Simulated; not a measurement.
How far PBE-D3(BJ) and r2SCAN+rVV10 part for SnSe2, uniaxial stress, 2 GPa compression along x

Start from SnSe2 in the CdI2 type structure (space group P-3m1, No. 164; a = 3.840 Å, c = 6.006 Å; layered, stacked along the Cartesian z axis). Axes: x lies along a and z along c of the hexagonal cell.

(Cell as relaxed with PBE-D3(BJ).)

Levels (PAW): PBE-D3(BJ) (420 eV, no spin-orbit coupling); r2SCAN+rVV10 (500 eV, no SOC).

Each level relaxes its own structure.

```tsv
base	PBE-D3(BJ)	r2SCAN+rVV10
volume per atom	25.57 Å³	26.33 Å³
lattice parameter a	3.840 Å	3.826 Å
band gap	0.36 eV	0.94 eV
```

The change: uniaxial stress, 2 GPa compression along x; all other stress components relax to zero.

| quantity | PBE-D3(BJ) | r2SCAN+rVV10 |
|---|---|---|
| smallest direct gap | 1.02 eV | 1.47 eV |
| secant Young's modulus along x | 96 GPa | 110 GPa |

PBE-D3(BJ)'s smallest direct gap lies 0.45 eV below r2SCAN+rVV10's; PBE-D3(BJ)'s secant Young's modulus along x is also the lower one (both moduli are rounded to two figures). Neither level is exact; r2SCAN+rVV10 is the comparison here, not a measurement.

Load acts through the strain it causes; cell and atoms are relaxed under it. Gaps are Kohn–Sham eigenvalue differences; semilocal functionals usually give less than the measured gap. Beyond what the load breaks, stability against distortions was not tested.
